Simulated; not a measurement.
# (KTaO3)4/(KNbO3)4 cubic perovskite (001) superlattice on SrTiO3 (KNbO3 held in this type, which need not be the stable form; untilted and non-polar, as the cell's symmetry holds it, where a distortion can lie lower)

A (001) superlattice of 4 unit cells of KTaO3 and 4 of KNbO3 (both in the cubic perovskite type), in-plane lattice that of SrTiO3; the cell holds K8O24Ta4Nb4 (KNbO3 held in this type, which need not be the stable form; untilted and non-polar, as the cell's symmetry holds it, where a distortion can lie lower). Offsets are the edge of KNbO3 less that of KTaO3.

Values marked by level come from PBE (plane waves to 420 eV, PAW); HSE06 (plane waves to 420 eV, PAW); HSE06 with spin-orbit coupling (plane waves to 420 eV, PAW). Geometries and values that name no level are of the first. Values not marked SOC have no spin–orbit coupling; the runs are not spin-polarised; PBE gaps are too small against experiment. Its k-point mesh 6×6×1, Fermi–Dirac width 0.01 eV. HSE06 ran on meshes of its own (5×5×5, 4×4×1); its edges and gaps are taken over the mesh and over extra points off it, mostly where PBE has its edges.

The period comes out as 32.49 Å, the in-plane lattice vector is 3.936 Å and the strain of bulk KTaO3 held on this lattice, in plane and along the normal is -2.19 %, then +0.83 %. The strain of bulk KNbO3 held on this lattice, in plane and along the normal is -2.23 %, then +0.92 %. The PBE gap of the superlattice over the mesh and listed points off it is 1.62 eV. The HSE06+SOC gap of the superlattice over the mesh and listed points off it comes out as 2.84 eV. The valence offset, KNbO3 less KTaO3 (PBE) comes out as +0.04 eV. The conduction offset, KNbO3 less KTaO3 (PBE) is -0.60 eV. The valence offset, KNbO3 less KTaO3 (HSE06 edges on the PBE line-up) is +0.08 eV and the conduction offset, KNbO3 less KTaO3 (HSE06 edges on the PBE line-up) is -0.62 eV. The alignment (HSE06 edges on the PBE line-up) is type I (straddling).

```xyz
40
Lattice="3.9365 0.0000 0.0000 0.0000 3.9365 0.0000 0.0000 0.0000 32.4864" Properties=species:S:1:pos:R:3 pbc="T T T"
K      0.0000     0.0000    -0.0565
O      1.9682     1.9682    -0.0460
Ta     1.9682     1.9682     1.9838
O      1.9682     0.0000     1.9821
O      0.0000     1.9682     1.9821
K      0.0000     0.0000     4.0121
O      1.9682     1.9682     4.0131
Ta     1.9682     1.9682     6.0423
O      1.9682     0.0000     6.0421
O      0.0000     1.9682     6.0421
K      0.0000     0.0000     8.0713
O      1.9682     1.9682     8.0713
Ta     1.9682     1.9682    10.1004
O      1.9682     0.0000    10.1005
O      0.0000     1.9682    10.1005
K      0.0000     0.0000    12.1306
O      1.9682     1.9682    12.1295
Ta     1.9682     1.9682    14.1589
O      1.9682     0.0000    14.1606
O      0.0000     1.9682    14.1606
K      0.0000     0.0000    16.1991
O      1.9682     1.9682    16.1886
Nb     1.9682     1.9682    18.2199
O      1.9682     0.0000    18.2218
O      0.0000     1.9682    18.2218
K      0.0000     0.0000    20.2524
O      1.9682     1.9682    20.2512
Nb     1.9682     1.9682    22.2829
O      1.9682     0.0000    22.2830
O      0.0000     1.9682    22.2830
K      0.0000     0.0000    24.3145
O      1.9682     1.9682    24.3145
Nb     1.9682     1.9682    26.3462
O      1.9682     0.0000    26.3461
O      0.0000     1.9682    26.3461
K      0.0000     0.0000    28.3767
O      1.9682     1.9682    28.3779
Nb     1.9682     1.9682    30.4092
O      1.9682     0.0000    30.4073
O      0.0000     1.9682    30.4073
```
